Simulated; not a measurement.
Start from WS2 in the 2H-MoS2 type structure (space group P6_3/mmc, No. 194; a = 3.115 Å, c = 11.773 Å; layered, stacked along the Cartesian z axis).

Perturbation: cell and atoms relaxed at a pressure of 18 GPa.

Levels (PAW): PBEsol-D3(BJ) (420 eV, without spin-orbit coupling); r2SCAN (500 eV, no spin-orbit coupling).

The geometry is relaxed with PBEsol-D3(BJ).

| Property | Value |
|---|---|
| PBEsol-D3(BJ) band gap | zero |
| PBEsol-D3(BJ) gap character | absent |

**Question.** How does going to r2SCAN change the band gap and gap character?

**Answer.** The band gap becomes 0.11 eV (PBEsol-D3(BJ): zero); the gap character becomes indirect, Γ → K–Γ (44 % along) (PBEsol-D3(BJ): absent).

Single points use the geometry relaxed with PBEsol-D3(BJ). Their cutoffs differ, which shifts pressures a little. A case with no gap was solved on a k-mesh chosen for an insulator, which is coarse for it. With W present, leaving out spin-orbit coupling can change the band edges. Load acts through the strain it causes; cell and atoms are relaxed under it. No phonon test of stability was made. Competing high-pressure phases were not computed. All final runs are without spin polarisation. A zero or small gap of WS2 under pressure 18 GPa can be the functional's error rather than a property of the material.
